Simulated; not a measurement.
Input:

```
Si
1.0
    0.03387     2.71351     2.65765
    2.71351     0.03387     2.65765
    2.74738     2.74738     0.00000
Si
2
Cartesian
  0.00000   0.00000   0.01005
  1.37369   1.37369   1.31878
```

Method: r2SCAN with spin-orbit coupling, rigid bands (plane waves, PAW). Condition of this run: biaxial stress in (110) of 3.6 GPa (compression positive) (the target of the relaxation). Cell: cell and atoms relaxed with PBEsol, then loaded as said.

Question: Predict the hole conductivity mass (n e² τ/σ) at 300 K, by direction if it differs.

Answer: 0.33 (x), 0.33 (y), 0.34 (z) mₑ.

Question: Predict the electron conductivity mass (n e² τ/σ) at 300 K, by direction if it differs.

Answer: 0.21 (x), 0.21 (y), 2.5 (z) mₑ.

Question: And the band gap?

Answer: 0.42 eV at this level; semilocal functionals usually fall short of the measured gap.

The masses are from the diagonal of σ along the cubic axes x, y and z. Under this stress σ also has a large xy element, so x and y aren't principal axes: in the xy plane, electrons are lightest along [110] and holes along [1-10].

Rigid bands, one relaxation time for all states, no polarons. Geometry: cell and atoms relaxed with PBEsol.
